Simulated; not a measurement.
**Amorphous In44W2O72**

It comes from a melt-quench run on a machine-learned potential (CHGNet), relaxed afterwards by DFT. O atoms were pushed apart under 1.9 Å during the dynamics, to hinder bonds among them. The hot cell started wider than the set density and was brought back towards it in steps. It is the lowest in DFT energy of 4 quenches. It is a model cell: composition and starting density were chosen by hand, and all elements were melted together. No dispersion term was used.

Methods: PBE, scalar-relativistic without spin-orbit coupling; r2SCAN, scalar-relativistic without spin-orbit coupling. Geometry, pressure, stress and energy are those of the PBE run. Its sampling: a 2×2×2 Γ-centred mesh; Fermi-Dirac width 0.02 eV; no spin polarisation. Other functionals are single points at the zone centre (r2SCAN at 500 eV), free to take moments where seeds were set. At PBE the levels at the filled edge of the gap are localised (band-tail or defect states), and the nearest spread-out levels lie 0.8 eV apart at the zone centre.

```yaml
number_of_atoms_in_the_cell: 118
Density (volume relaxed, without dispersion): 6.74 g/cm^3
volume_per_atom: 13.71 Å³
Pressure on a 2×2×2 Γ-centred mesh: 0.09 GPa
Largest force and stress component on that mesh (the relaxation ran on the zone centre alone): 0.03 eV/Å and 0.1 GPa
Energy relative to bixbyite In2O3 + WO3 (P4/nmm) (lowest mix at this level among the phases computed, not always the ambient ones): 0.159 eV/atom
Level gap on a 2×2×2 Γ-centred mesh (PBE): 0.49 eV
Level gap at the zone centre (PBE): 0.47 eV
Level gap at the zone centre (r2SCAN): 0.93 eV
```

Bonds are counted up to In-In 3.12 Å, In-W 3.08 Å, In-O 2.74 Å, W-W 3.04 Å, W-O 2.51 Å, O-O 1.58 Å. Two cations that share two anions don't count as bonded, nor two that share one unless they lie closer than In-In 3.04 Å, In-W 3.00 Å, W-W 2.95 Å.

| Quantity | Result |
|---|---|
| Mean coordination of In by anions | 5.57 (2 with 4, 17 with 5, 23 with 6, 2 with 7) |
| Mean coordination of W by anions | 6.00 (2 with 6) |
| Mean coordination of O | 3.57 (2 with 2, 28 with 3, 41 with 4, 1 with 5) |
| Mean In-O bond | 2.219 Å (spread 0.120 Å, 245 counted) |
| Mean W-O bond | 1.963 Å (spread 0.158 Å, 12 counted) |

Its density started from a set value of 6.79 g/cm³. The quench (nominally 84 K/ps over its main leg) was far faster than any real one, so the model tends to hold more defects than a real film. A cell of this size samples the disorder only roughly. Volume and shape were free in the relaxation.
